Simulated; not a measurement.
Start from SiC in the wurtzite structure (space group P6_3mc, No. 186; a = 3.092 Å, c = 5.074 Å). Axes: x lies along a and z along c of the hexagonal cell.

Level of theory: PBE/PAW, spin-orbit coupling left out.

Strains are applied to the cell and any free atomic positions relax.

One change was made to it. Results:

```csv
quantity,base,after
"valence-band top at Γ (three highest levels, from the VBM)","0.00, 0.00, -0.11 eV","0.00, -0.04, -0.19 eV"
band gap,2.31 eV,2.27 eV
shortest interatomic distance,1.893 Å,1.888 Å
```

Q: Name the change that was made.
A) tensor shear ε_xz = +1.00 %
B) tensor shear ε_xz = +1.67 %
C) tensor shear ε_xz = +2.00 %

A: A, tensor shear ε_xz = +1.00 %. For comparison, the band gap in the other runs: tensor shear ε_xz = +1.67 % gives 2.23 eV; tensor shear ε_xz = +2.00 % gives 2.20 eV.

Gaps are Kohn–Sham eigenvalue differences; semilocal functionals usually give less than the measured gap. Stability against distortions was not tested.
